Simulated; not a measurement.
## Worked energetics: Si(111):H with one OH

System: Si(111):H with one OH, 3 bilayers in a 11.5 x 6.6 Å surface cell, sampled on 1x2x1. Computed with PBE-D3(BJ) (plane waves to 420 eV, PAW). The slab states were run without spin polarisation. Static barriers from climbing-image NEB or a saddle search; ends from one prepared geometry each; cell and mesh not converged. A partial Hessian shows a single imaginary mode at the top, within the atoms moved.

The reaction: TMA exchanges a ligand with a surface O-H group and alkane forms.

The adsorption energy of TMA at the start, against the free TMA and the surface before it arrives, is -0.83 eV.

Total energies of the cell in eV (only differences have meaning):

| state | energy (eV) |
|---|---|
| start | -25090.081 |
| top of the barrier | -25089.899 |
| end | -25091.414 |

### Question
Work out the barrier, the reaction energy, the back barrier, whether reaction or desorption wins, the rate at 373 K and the temperature at which it reaches one per second, for an assumed prefactor of 1e13 per second.

### Answer
Barrier = -25089.899 - (-25090.081) = 0.18 eV. Reaction energy = -25091.414 - (-25090.081) = -1.33 eV. Back barrier = -25089.899 - (-25091.414) = 1.51 eV.
Against the free TMA and the slab the top lies at adsorption energy + barrier = -0.83 + 0.18 = -0.65 eV, below the separated reactants, so on energy alone an adsorbed molecule reacts more readily than it leaves.
With equal prefactors, reaction over desorption at 373 K = exp((0.83 - 0.18) / 0.0321) = about 10^8.8; desorption usually has the larger prefactor, which lowers this ratio.
With an assumed prefactor of 1e13 per second, the rate at 373 K (kT = 0.0321 eV) is 1e13 x exp(-0.18 / 0.0321) = about 10^10.6 per second, and it reaches one per second at T = 0.18 / (8.617e-5 x ln 1e13) = about 70 K. A hydrogen atom moves in this step, so zero-point energy and tunnelling, left out here, usually make it faster, above all at low temperature.

Here TMA is trimethylaluminium monomer, Al(CH3)3.
